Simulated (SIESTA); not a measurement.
# Short convergence ladders for the (110) slab of SiC (cut from a parent of space group no. 216; 8 atoms in the cell)

```xyz
8
Lattice="4.3818 0.0000 0.0000 0.0000 3.0984 0.0000 0.0000 0.0000 18.6476" Properties=species:S:1:pos:R:3 pbc="T T T"
C      1.0955     2.3238     7.0000
C      3.2864     0.7746     8.5492
C      1.0955     2.3238    10.0984
C      3.2864     0.7746    11.6476
Si     0.0000     2.3238     8.5492
Si     2.1909     0.7746     7.0000
Si     0.0000     2.3238    11.6476
Si     2.1909     0.7746    10.0984
```

Base method: LDA PW92, numerical atomic orbitals DZP, PseudoDojo LDA standard norm-conserving potentials (rewritten from UPF to PSML) run with SIESTA 5.4.2.

Base settings: XC.functional = LDA; XC.authors = PW92; potentials = PseudoDojo LDA standard; PAO.BasisSize = DZP; PAO.EnergyShift = 0.005 Ry; MeshCutoff = 300 Ry; kgrid.MonkhorstPack = 3 4 1; OccupationFunction = FD; ElectronicTemperature = 0.05 eV; MaxSCFIterations = 150.

**The vacuum**

The mesh stays at the base's, so the ladder's end is converged at best in this setting alone.

Only quantities that move along the ladder and can be compared are tabulated; forces are left out, as grid noise moves with the cell; the gap is left out on so coarse a mesh.

| vacuum between outermost atoms (Å) | free energy less the last step's (meV/atom) |
|---|---|
| 3.0 | -115.26 |
| 4.0 | -18.62 |
| 5.0 | -9.26 |
| 6.0 | -1.68 |
| 7.0 | -0.07 |
| 8.0 | -0.01 |
| 10.0 | 0.01 |
| 12.0 | 0.01 |
| 14.0 | 0.01 |
| 17.0 | 0.01 |
| 20.0 | 0.01 |
| 25.0 | 0.00 |
| 30.0 | 0.00 |

Smallest vacuum between outermost atoms (Å) that holds the free energy within 1 meV/atom of the last step, with all finer ones: 7.0; the step before is off by 1.7 meV/atom.

**The k-point mesh**

Only quantities that move along the ladder and can be compared are tabulated.

| kgrid.MonkhorstPack | free energy less the last step's (meV/atom) | largest difference of a force vector from the last step's (eV/Å) | gap on the mesh (eV) |
|---|---|---|---|
| 2 2 1 | 211.32 | 0.340 | 0.466 |
| 2 3 1 | 47.24 | 0.317 | 0.515 |
| 3 4 1 | 8.39 | 0.058 | 0.489 |
| 4 5 1 | 4.63 | 0.043 | 0.230 |
| 4 6 1 | 1.80 | 0.057 | 0.437 |
| 5 7 1 | 1.34 | 0.025 | 0.126 |
| 6 8 1 | -0.44 | 0.007 | 0.370 |
| 7 9 1 | 0.45 | 0.004 | 0.148 |
| 8 11 1 | 0.06 | 0.003 | 0.179 |
| 9 12 1 | 0.02 | 0.004 | 0.159 |
| 10 14 1 | 0.00 | 0.004 | 0.112 |
| 12 17 1 | -0.01 | 0.001 | 0.161 |
| 14 20 1 | 0.00 | 0.000 | 0.155 |

Coarsest kgrid.MonkhorstPack that holds the free energy within 1 meV/atom of the last step, with all finer ones: 6 8 1; the step before is off by 1.3 meV/atom.

Coarsest kgrid.MonkhorstPack that holds the forces within 0.02 eV/Å of the last step, with all finer ones: 6 8 1; the step before is off by 0.025 eV/Å.

The gap on the mesh jumps up and down from mesh to mesh; it is no smooth measure of convergence.

On the base run: the starting cell has typed, rounded lattice constants, without a prior relaxation at this level. The slab is cut from that crystal, and its faces are unrelaxed. Its lattice was rescaled by up to half a per cent. Spin polarisation is off, though cut faces can carry moments; a gap of a slab can lie between surface states. Values carry the incompleteness of an atom-centred basis. In the base run, forces exceed 1 eV/Å. Another mesh or the band path of this cell gives a smaller gap, so this value is not converged in the mesh.

Left out of this page: 1 run of the series outside the window shown, repeating another row's setting, or not comparable.
